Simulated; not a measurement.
# Amorphous Si$_{30}$N$_{45}$P$_{3}$

It comes from a melt-quench run on a machine-learned potential (CHGNet), relaxed afterwards by DFT. N atoms were pushed apart under 1.9 Å during the dynamics, to hinder bonds among them. The hot cell started wider than the set density and was brought back towards it in steps. It is the lowest in DFT energy of 2 quenches. It is a model cell: composition and starting density were chosen by hand, and all elements were melted together. No dispersion term was used. Cycles of charging and discharging annealed it further.

Methods: PBE, scalar-relativistic without spin-orbit coupling; r2SCAN, scalar-relativistic without spin-orbit coupling; HSE06, scalar-relativistic without spin-orbit coupling. Geometry, pressure, stress and energy are those of the PBE run. Its sampling: a 2×2×2 Γ-centred mesh; Fermi-Dirac width 0.02 eV; no spin polarisation. Other functionals are single points at the zone centre (r2SCAN at 500 eV; exact exchange cut at the cell's faces), free to take moments where seeds were set. At PBE the levels at both edges of the gap are localised (band-tail or defect states), and the nearest spread-out levels lie 2.9 eV apart at the zone centre.

```yaml
number_of_atoms_in_the_cell: 78
Density (held, not predicted): 2.90 g/cm³
volume_per_atom: 11.51 Å³
Pressure on a 2×2×2 Γ-centred mesh: 3.17 GPa
Largest force and stress component on that mesh (the relaxation ran on the zone centre alone): 0.09 eV/Å and 3.5 GPa
Energy relative to beta Si3N4 + P3N5 (C2/c) (lowest mix at this level among the phases computed, not always the ambient ones): 346 meV/atom
Gap between localised states on a 2×2×2 Γ-centred mesh (PBE): 1.99 eV
Gap between localised states at the zone centre (PBE): 2.04 eV
Gap between localised states at the zone centre (r2SCAN): 2.46 eV
Gap between localised states at the zone centre (HSE06): 3.33 eV
```

Bonds are counted up to Si-Si 2.60 Å, Si-N 2.12 Å, Si-P 2.55 Å, N-N 1.70 Å, N-P 2.14 Å, P-P 2.50 Å. Two cations that share two anions don't count as bonded, nor two that share one unless they lie closer than Si-Si 2.38 Å, Si-P 2.33 Å, P-P 2.29 Å.

The mean coordination of Si by anions is 4.00 (2 with 3, 26 with 4, 2 with 5) and the mean coordination of N is 2.93 (3 with 2, 42 with 3). The mean coordination of P by anions is 3.33 (1 with 2, 2 with 4). The mean Si-N bond is 1.755 Å (spread 0.059 Å, 120 counted). The mean N-P bond comes out as 1.661 Å (spread 0.062 Å, 10 counted).

Its density started from a set value of 2.90 g/cm³. The quench (nominally 450 K/ps over its main leg) was far faster than any real one, so the model tends to hold more defects than a real film. One small periodic cell is one sample of the glass; other quenches scatter about these values. The volume was held where the preparation left it and the shape relaxed, at a PBE pressure of 3.2 GPa. Stress components on the final sampling reach 3.5 GPa. Cycles of charging lowered its energy after that relaxation.
